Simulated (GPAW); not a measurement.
```xyz
6
Lattice="3.3447 -2.1108 0.0000 3.3447 2.1108 0.0000 -2.2292 0.0000 7.1495" Properties=species:S:1:pos:R:3 pbc="T T T"
Ca     1.6728     1.3741     5.3621
Ca     2.7874    -1.3741     1.7874
C      0.6257    -0.5932     4.0046
C      3.8345     0.5932     3.1449
C      2.7199    -0.5932     6.7197
C      1.7403     0.5932     0.4298
```

Method of the run: LDA (Perdew-Wang 92), GPAW PAW datasets LDA (gpaw-data 1.0.1) (plane waves; GPAW).

The set-up and first iterations of a GPAW log for CaC₂ (C2/c, 6 atoms in the cell):

```
Input parameters:
  convergence: {bands: -6,
                forces: 0.001}
  kpts: [5 5 3]
  maxiter: 100
  mode: {ecut: 950.0,
         name: pw}
  nbands: -8
  occupations: {name: fixed-uniform}
  symmetry: {symmorphic: False,
             tolerance: 0.0005}

species:
  Ca:
    name: Calcium
    Z: 20.0
    valence: 10
    core: 10
    charge: 0.0
    file: Ca.LDA.gz

    # Using partial waves for Ca as LCAO basis

  C:
    name: Carbon
    Z: 6.0
    valence: 4
    core: 2
    charge: 0.0
    file: C.LDA.gz

    # Using partial waves for C as LCAO basis

Reference energy: -41008.035860  # eV

Spin-paired calculation

Convergence criteria:
 Maximum [total energy] change in last 3 cyles: 0.0005 eV / valence electron
 Maximum integral of absolute [dens]ity change: 0.0001 electrons / valence electron
 Maximum integral of absolute [eigenst]ate change: 4e-08 eV^2 / valence electron
   [... lines left out ...]

Density mixing:
  Method: separate
  Backend: pulay
  Linear mixing parameter: 0.05
  old densities: 5
  Damping of long wavelength oscillations: 50

Hamiltonian:
  XC and Coulomb potentials evaluated on a 60*60*108 grid
  External potential:
    NoExternalPotential

Number of atoms: 6
Number of atomic orbitals: 26
Number of bands in calculation: 26
Number of valence electrons: 36
Bands to converge: 20

Density initialized from atomic densities
  26 bands from LCAO basis set

Atomic positions and initial magnetic moments

Positions:
   0 Ca     1.672761    1.374072    5.362112    ( 0.0000,  0.0000,  0.0000)
   1 Ca     2.787359   -1.374072    1.787371    ( 0.0000,  0.0000,  0.0000)
   2 C      0.625662   -0.593230    4.004568    ( 0.0000,  0.0000,  0.0000)
   3 C      3.834458    0.593230    3.144915    ( 0.0000,  0.0000,  0.0000)
   4 C      2.719859   -0.593230    6.719656    ( 0.0000,  0.0000,  0.0000)
   5 C      1.740261    0.593230    0.429827    ( 0.0000,  0.0000,  0.0000)

Unit cell:
           periodic     x           y           z      points  spacing
  1. axis:    yes    3.344659   -2.110839    0.000000    30     0.1174
  2. axis:    yes    3.344659    2.110839    0.000000    30     0.1174
  3. axis:    yes   -2.229198    0.000000    7.149483    54     0.1324

  Lengths:   3.955046   3.955046   7.488954
  Angles:  104.579664 104.579664  64.512652

Effective grid spacing dv^(1/3) = 0.1276
     iter     time        total  log10-change:
                         energy   eigst   dens  force
iter:   1 --:--:--   -48.875481   +0.57
iter:   2 --:--:--   -48.043593   -0.34  -0.92
iter:   3 --:--:--   -44.549387   +0.10  -0.97
iter:   4 --:--:--   -44.577498   -0.66  -1.37
iter:   5 --:--:--   -45.423701   -0.70  -1.41
iter:   6 --:--:--   -44.482962   -0.75  -1.30
iter:   7 --:--:--   -44.485464   -1.92  -2.34
iter:   8 --:--:--   -44.491814c  -2.42  -2.39
iter:   9 --:--:--   -44.485641c  -2.16  -2.31
iter:  10 --:--:--   -44.485113c  -2.97  -2.90
iter:  11 --:--:--   -44.484993c  -3.42  -2.97
iter:  12 --:--:--   -44.484841c  -3.53  -3.04
iter:  13 --:--:--   -44.484768c  -4.16  -3.36
iter:  14 --:--:--   -44.484765c  -4.52  -3.92
iter:  15 --:--:--   -44.484765c  -4.91  -4.00c
iter:  16 --:--:--   -44.484764c  -5.04  -4.14c
iter:  17 --:--:--   -44.484764c  -5.42  -4.16c
```

Q: Will this run converge, and how will it end?

A: The run converged in 27 iterations. Convergence of the loop says nothing yet on basis, mesh or lower states. It ends on: free energy E − TS (from the program's reference atoms) -44.4848 eV; top of the valence band (on the code's own zero) 2.10 eV; gap on the k-point mesh 2.18 eV; largest force (vector length) 1.061 eV/Å. The log goes on:

```
iter:  18 --:--:--   -44.484764c  -5.70  -4.23c
iter:  19 --:--:--   -44.484764c  -5.95  -4.26c
   [... 2 lines left out ...]
iter:  22 --:--:--   -44.484764c  -6.71  -5.41c
iter:  23 --:--:--   -44.484764c  -6.77  -5.47c
iter:  24 --:--:--   -44.484764c  -7.30  -5.65c
iter:  25 --:--:--   -44.484764c  -7.40  -5.82c
iter:  26 --:--:--   -44.484764c  -7.67c -5.92c
iter:  27 --:--:--   -44.484764c  -8.08c -5.95c -4.57c
Converged after 27 iterations.

Dipole moment: (-0.000000, -0.000000, -0.000000) |e|*Ang

Energy contributions relative to reference atoms: (reference = -41008.035860)

Kinetic:        +26.944414
Potential:      -26.690397
External:        +0.000000
XC:             -43.645154
Entropy (-ST):   +0.000000
Local:           -1.093627
SIC:             +0.000000
--------------------------
Free energy:    -44.484764
Extrapolated:   -44.484764

Showing only first 2 kpts
 Kpt  Band  Eigenvalues  Occupancy
  0    16      1.57892    2.00000
  0    17      1.76295    2.00000
  0    18      5.16278    0.00000
  0    19      5.96519    0.00000

  1    16      1.63035    2.00000
  1    17      1.80787    2.00000
  1    18      5.44518    0.00000
  1    19      6.19801    0.00000

Fermi level: 3.19418

Gap: 2.181 eV
Transition (v -> c):
  (s=0, k=2, n=17, [0.20, -0.20, 0.00]) -> (s=0, k=23, n=18, [0.40, 0.40, 0.33])
Direct/indirect transitions are different
   [... lines left out ...]
Direct gap: 2.761 eV
   [... lines left out ...]
Energy (eV): -44.484764

Forces in eV/Ang:
  0 Ca    0.00000   -0.12124    0.00000
  1 Ca    0.00000    0.12124   -0.00000
  2 C    -0.15928   -0.79067   -0.68931
  3 C     0.15928    0.79067    0.68931
  4 C     0.15928   -0.79067    0.68931
  5 C    -0.15928    0.79067   -0.68931

Stress tensor:
     0.036353     0.000000     0.003766
     0.000000     0.054500     0.000000
     0.003766     0.000000     0.049453
Stress (GPa, Voigt): [5.8243 8.7318 7.9233 0.     0.6034 0.    ]
```

For comparison: a first run (DFT PBEsol, plane waves, GPAW PAW datasets PBEsol (made by gpaw-setup)) was changed to give this one (xc: PBEsol → LDA; potentials: GPAW PAW datasets LDA (gpaw-data 1.0.1)), and from it to this one the largest force goes from 0.595 to 1.061 eV/Å and the gap on the mesh goes from 2.223 to 2.181 eV.

The starting cell comes from a database of computed structures (which also holds hypothetical and non-ambient phases and stackings), without a prior relaxation at this level. Its lattice was rescaled by a random factor within 2.5 % of one. Forces in this geometry exceed 1 eV/Å.

The run was DFT LDA (Perdew-Wang 92), plane waves, GPAW PAW datasets LDA (gpaw-data 1.0.1). Main settings of its input:

```
key                          value
-------------------  -------------
mode                            pw
ecut                        950 eV
xc                             LDA
kpts                         5 5 3
mesh shift (steps)           0 0 0
occupations.name     fixed-uniform
nbands                          -8
convergence.forces      0.001 eV/Å
convergence.bands               -6
symmetry.symmorphic          false
symmetry.tolerance          0.0005
maxiter                        100
```
